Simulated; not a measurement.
# How the band gap of AlN (Fm-3m, No. 225, 2 atoms in the cell; start mp-1330; high-pressure phase) moves with the method

No measured value is used here.

```csv
level (code),value (eV)
LDA,4.46 (indirect)
PBEsol,4.55 (indirect)
r²SCAN,?
r²SCAN0,7.34 (indirect)
G0W0@HSE06,7.11 (indirect)
```

Task: Complete the blanks.

Result: 
- r²SCAN, value (eV): 5.46 (indirect)

Computed values are for a static lattice.  G0W0@HSE06: GW on a hybrid start was not checked against another program. Values are at the PBEsol cell. Cutoffs and k meshes differ between the levels. The program's density-functional and Hartree–Fock values are scalar-relativistic unless marked +SOC, with PAW data made under PBE.

A start named mp-… is a Materials Project structure, which need not be a measured phase.
